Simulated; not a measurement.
Defect: Cu vacancy in Cu3Pt (Pm-3m), neutral cell. Calculation: PBE, PAW (plane waves to 420 eV).

32-site cell at the relaxed PBE lattice, a 2×2×2 k-point mesh shifted by half a step, smearing 0.10 eV, spin-restricted, no finite-size correction. No zero-point or tunnelling terms. Spin-orbit coupling is left out. Forms of the defect that were not tried may lie lower.

Barriers: single points on a 4×4×4 k-point mesh shifted by half a step at the bands' geometries (they differ from the bands' own by up to 0.22 eV, and are uncertain by about as much).

The step: one Pt neighbour of the other sublattice jumps into the vacancy and becomes an antisite. Atoms about the jump, Cartesian Å from the middle of the jump, before and after:

```tsv
atom	x0	y0	z0	x1	y1	z1
Pt1	0.00	-0.89	-0.89	0.00	0.89	0.89
Cu2	1.85	-0.89	0.96	1.85	-0.93	0.93
Cu3	1.85	0.96	-0.89	1.84	0.93	-0.94
Cu4	-1.85	-0.89	0.96	-1.84	-0.93	0.93
Cu5	-1.85	0.96	-0.89	-1.84	0.93	-0.93
Pt6	0.00	2.80	-0.89	0.00	2.86	-0.95
Pt7	0.00	-0.89	2.80	0.00	-0.95	2.86
Cu8	0.00	0.96	-2.77	0.00	0.92	-2.73
Cu9	0.00	-2.77	0.96	0.00	-2.73	0.92
Cu10	1.85	0.96	2.80	1.86	0.95	2.84
Cu11	-1.85	2.80	0.96	-1.85	2.84	0.95
Cu12	1.85	2.81	0.96	1.86	2.84	0.95
Cu13	-1.85	0.96	2.81	-1.85	0.95	2.84
Cu14	1.86	-0.90	-2.77	1.84	-0.91	-2.74
Cu15	-1.86	-2.77	-0.90	-1.84	-2.74	-0.91
Cu16	1.86	-2.77	-0.90	1.84	-2.73	-0.91
Cu17	-1.86	-0.90	-2.77	-1.83	-0.91	-2.73
Pt18	0.00	2.80	2.80	0.00	2.85	2.85
Cu19	3.73	0.96	0.96	3.73	0.95	0.95
```

### Question
Predict the transition state.

### Answer

```csv
atom,x,y,z
Pt1,0.01,0.08,0.07
Cu2,2.02,-1.01,1.00
Cu3,2.02,1.00,-1.01
Cu4,-2.01,-1.00,1.00
Cu5,-2.01,1.00,-1.00
Pt6,0.00,2.78,-0.90
Pt7,0.00,-0.90,2.78
Cu8,0.00,0.91,-2.70
Cu9,0.00,-2.71,0.91
Cu10,1.85,0.93,2.78
Cu11,-1.84,2.78,0.93
Cu12,1.85,2.79,0.93
Cu13,-1.84,0.93,2.78
Cu14,1.79,-0.91,-2.73
Cu15,-1.78,-2.73,-0.91
Cu16,1.79,-2.73,-0.91
Cu17,-1.78,-0.91,-2.74
Pt18,0.00,2.77,2.77
Cu19,3.73,0.94,0.94
```
It lies 1.24 eV above the start and 0.76 eV above the end. The saddle point's order was not checked, and it lies on a symmetry element of the cell, where a band can be held.
